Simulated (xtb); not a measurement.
xtb 6.7.1, GFN2-xTB: Ca(OMe)(k2OAc)(dme) (C[O][Ca]12([O]C(C)=[O]->1)<-[O](C)CC[O]->2C), 29 atoms. The geometry is a generated start, not checked to be a minimum at this level.

```json
{
  "run_flags": "--grad",
  "method": "GFN2-xTB",
  "--acc": "1 (default)",
  "--etemp (K)": "300 (default)",
  "basis_functions": "74",
  "valence_electrons": "76"
}
```

```xyz
29

Ca    -0.1281     0.1583     0.4588
O     -0.5026    -1.0528    -0.9826
C     -1.5753    -1.8491    -1.3080
H     -2.4944    -1.2561    -1.4675
H     -1.3745    -2.4057    -2.2407
H     -1.7898    -2.5928    -0.5187
C     -3.0408     0.7482     2.9597
C     -1.8496     0.5737     2.0310
O     -1.7320     1.3383     1.0494
O     -1.0216    -0.3299     2.2700
H     -2.7699     0.4492     3.9680
H     -3.3771     1.7807     2.9377
H     -3.8452     0.1062     2.6063
C     -0.0468     1.9253    -1.9088
O      0.8628     1.5834    -0.8854
C      1.9003     0.7440    -1.3417
C      2.7314     0.3831    -0.1182
O      2.0064    -0.4004     0.8000
C      2.0694    -1.7925     0.5431
H     -0.8477     2.4922    -1.4365
H     -0.4675     1.0215    -2.3590
H      0.4475     2.5348    -2.6755
H      2.5209     1.2687    -2.0856
H      1.4655    -0.1613    -1.7826
H      2.9809     1.3126     0.4105
H      3.6592    -0.1261    -0.4158
H      1.5754    -2.0468    -0.3993
H      1.5292    -2.2753     1.3577
H      3.1142    -2.1316     0.5338
```

One run each on 1 thread. Values of broydamp tried: 0.02, 0.05, 0.1, 0.2, 0.4 (default), 0.6, 0.8, 1.

Problem. Which value of broydamp needs the fewest SCC iterations, and what happens away from it?

Solution. Fewest SCC iterations, within one of each other: 0.4 (default) with 13, 0.6 with 13, 0.8 with 14, 1 with 14. The count rises to 21 at 0.02. All converge to one solution.

```csv
broydamp,SCC iterations,end
0.02,21,same solution
0.05,19,same solution
0.1,18,same solution
0.2,15,same solution
0.4 (default),13,same solution
0.6,13,same solution
0.8,14,same solution
1,14,same solution
```
